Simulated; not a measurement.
A relaxation of the atoms of rutile-type ZnF2 (P4_2/mnm, lowered to Cmm2 at the start by one displaced Zn atom; 6 atoms in the cell) with the program.

Computed with LDA (PW92), default PAW files made with PBE (plane waves).

The change in words: one atom moved by 0.15 angstrom; relax: default → atoms; relax.f_tol: default → 0.02 eV/Å. Reference geometry:
```xyz
6
Lattice="4.6765 0.0000 0.0000 0.0000 4.6765 0.0000 0.0000 0.0000 3.1143" Properties=species:S:1:pos:R:3 pbc="T T T"
Zn     0.0000     0.0000     0.0000
Zn     2.3382     2.3382     1.5572
F      1.4170     1.4170     0.0000
F      3.7552     0.9213     1.5572
F      0.9213     3.7552     1.5572
F      3.2595     3.2595     0.0000
```

Reference input (self-consistent single point, DFT, LDA (PW92), plane waves, default PAW files made with PBE): basis.ecutwfc = 420 eV; kpoints.mp_grid.grid = 5 5 8; hamiltonian.xc = lda; hamiltonian.pseudopotentials = {kind: paw} (the program's default PAW files); scf.occupations.method = fermi_dirac; scf.occupations.width = 0.01 eV. This run's input differs from it in these lines:

```diff
@@ -7,3 +7,3 @@
   atoms:
-    - { symbol: Zn, position: [0.00000000, 0.00000000, 0.00000000] }
+    - { symbol: Zn, position: [0.00000000, 0.00000000, 0.04816400] }
     - { symbol: Zn, position: [0.50000000, 0.50000000, 0.50000000] }
@@ -22,2 +22,4 @@
   occupations: { method: fermi_dirac, width: 0.01 }
+relax:
+  f_tol: 0.02
 output:
```

The program printed (abridged):

```
   [... SCF lines of the steps left out ...]
relax step   1: F+E_penalty+E_count = -9670.16908960 eV  Δ(F+E_penalty+E_count) = +0.000e0 eV  max|allowed force component| = 1.186e0 eV/Å  Δτ_max = 0.0000 Å  (6 SCF iters, dr2 threshold 1.00e-5 eV, accepted)
relax step   2: F+E_penalty+E_count = -9670.19421255 eV  Δ(F+E_penalty+E_count) = -2.512e-2 eV  max|allowed force component| = 9.808e-1 eV/Å  Δτ_max = 0.0154 Å  (5 SCF iters, dr2 threshold 8.79e-5 eV, accepted)
relax step   3: F+E_penalty+E_count = -9670.25585655 eV  Δ(F+E_penalty+E_count) = -6.164e-2 eV  max|allowed force component| = 1.331e-2 eV/Å  Δτ_max = 0.1062 Å  (6 SCF iters, dr2 threshold 6.01e-5 eV, accepted)
relax step   4: F+E_penalty+E_count = -9670.25585731 eV  Δ(F+E_penalty+E_count) = -7.547e-7 eV  max|allowed force component| = 1.330e-2 eV/Å  Δτ_max = 0.0000 Å  (2 SCF iters, accepted)
the relaxation is at rest under the 4 symmetry operations that the run kept from its start: a minimum is not shown …
Stability not checked: this state was not tested for a lower state beside it, because too few of the mixer's solves of this state at the end of the SCF gave a …
Free energy (F): -9670.255857 eV
Internal energy: -9670.255857 eV  (E = F + TS)
E sigma→0 (E₀):  -9670.255857 eV
Fermi energy:    5.243689 eV
--- Forces (eV/Å), atoms counted from 1 ---
  atom   1  Zn     0.00000000     0.00000000    -0.01046035
  atom   2  Zn     0.00000000     0.00000000     0.01333155
   [... lines left out ...]
    - { symbol: Zn, position: [0.5, 0.5, 0.5068595839518458] }
    - { symbol: F, position: [0.30404596442900356, 0.30404596442900356, 0.00739866151150294] }
    - { symbol: F, position: [0.803947771846051, 0.19605222815394904, 0.5086913805499113] }
    - { symbol: F, position: [0.19605222815394904, 0.803947771846051, 0.5086913805499113] }
    - { symbol: F, position: [0.6959540355709964, 0.6959540355709964, 0.00739866151150294] }
```

The run converged. 

Summary of the result:
Free energy E − TS (on the zero of these files): -9670.2559 eV
Top of the valence band (on the code's own zero): 3.53 eV
Gap on the k-point mesh: 3.42 eV
Pressure: -3.49 GPa
Largest force (vector length): 0.014 eV/Å
Relaxation steps: 4

The starting cell has typed, rounded lattice constants, without a prior relaxation at this level. Its lattice was rescaled by up to half a per cent. For this run, on top of that: one atom moved by 0.15 angstrom. The relaxation keeps the symmetry of its start, so its end need not be a minimum. The program's pressure includes its estimate of the finite-basis (Pulay) stress. Without the estimate this run gives -4.64 GPa.

Cost on one core of a shared machine: roughly 40 s.

Keys are those of the program.
